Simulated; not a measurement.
AgI: pressure series

Take AgI in the rock salt structure (space group Fm-3m, No. 225; a model cell, its experimental status unchecked) as the base.

```xyz
2
Lattice="0.0000 3.0791 3.0791 3.0791 0.0000 3.0791 3.0791 3.0791 0.0000" Properties=species:S:1:pos:R:3 pbc="T T T"
I      0.0000     0.0000     0.0000
Ag     3.0791     3.0791     3.0791
```

Cell and atoms are relaxed at each pressure.

All numbers come from PBE (PAW; 420 eV plane waves; scalar-relativistic without spin-orbit coupling).

| pressure (GPa) | volume per atom (Å³/atom) |
|---|---|
| -2 | 31.313 |
| -1 | 30.123 |
| 0 | 29.192 |
| 0.9 | 28.490 |
| 2.1 | 27.705 |
| 4.5 | ? |
| 15 | 23.157 |
| 22.5 | 21.748 |
| 30 | 20.702 |

Q: Fit the third-order Birch–Murnaghan form P(V) = (3B₀/2)[(V₀/V)^(7/3) − (V₀/V)^(5/3)]·[1 + (3/4)(B₀′ − 4)((V₀/V)^(2/3) − 1)] (squares taken in P) to the rows shown and predict the withheld row.

A: Least squares on the printed values gives V₀ = 29.199 Å³/atom, B₀ = 34.8 GPa, B₀′ = 5.3; this predicts 26.439 Å³/atom, and the run gives 26.435 Å³/atom, 0.004 lower.

The mesh was chosen for an insulator and is coarse for the gapless case. Load acts through the strain it causes; cell and atoms are relaxed under it. Stability against distortions was not tested. No other phases were tried under pressure. The final runs are not spin-polarised. This is not the structure that AgI has at room temperature and ambient pressure.
